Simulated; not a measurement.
**zinc-blende CdSe: the defect Cd interstitial**

The numbers are results of PBE, PAW (plane waves to 420 eV), not measurements. Cell: 64 sites, 2×2×2 repeats of a cell of 8 atoms; final energies on a 2×2×2 shifted mesh. Site at the start: void with 4Cd nearest. Charged cells carry a point-charge image correction with potential alignment at far atoms. Dielectric constants: PBE linear response of the host. Host gap at this level: 0.49 eV. These values are not converged in cell size to better than tenths of an eV. The semilocal functional narrows the gap, so deep levels can fall outside it. Spin–orbit coupling is left out. Each state is the lowest found from its start.

Formation energies E_f are given with the Fermi level at the valence-band maximum. Chemical conditions: Cd-rich (Δμ(Cd) = 0.00 eV; only phases computed here count, gases as isolated molecules at 0 K); Se-rich (Δμ(Cd) = -1.27 eV; only phases computed here count, gases as isolated molecules at 0 K). Reference phases: Cd: hcp Cd.

The name describes the start; the neighbours show where the atoms ended.

Charges with a result: +2, +1, 0. Others weren't obtained, and one of them could lie lower, also by skipping a charge.

| charge | moment (μB) | largest move off a lattice site (Å) | neighbours of the last Cd atom of the defect at the end (Å) | image correction with alignment (eV) | E_f, Cd-rich (eV) | E_f, Se-rich (eV) |
|---|---|---|---|---|---|---|
| +2 | not spin-polarised | 0.33 | Cd 3.00, Cd 3.00, Cd 3.01, Cd 3.01, Se 3.01, Se 3.01, Se 3.01, Se 3.01 (the shell may go on) | 0.90 | -0.08 | 1.19 |
| +1† | 0.9 | 0.28 | Cd 2.95, Cd 2.95, Cd 2.95, Cd 2.95, Se 3.06, Se 3.07, Se 3.07, Se 3.08 (the shell may go on) | 0.35 | – | – |
| 0† | not spin-polarised | 0.22 | Cd 2.90, Cd 2.90, Cd 2.90, Cd 2.90 | 0.00 | 1.83 | 3.09 |

† Not settled in this cell, so no level is given: charge +1: carriers not clearly localised, level within 0.1 eV of a band edge or past it; charge 0: carriers not clearly localised, level within 0.1 eV of a band edge or past it.

Not the lowest form: the same atoms on another site or from another start ended lower, by 0.43 eV at charge +2; by 0.19 eV at charge +1.

Flagged in the runs: a strain field that reaches the edge of the cell.
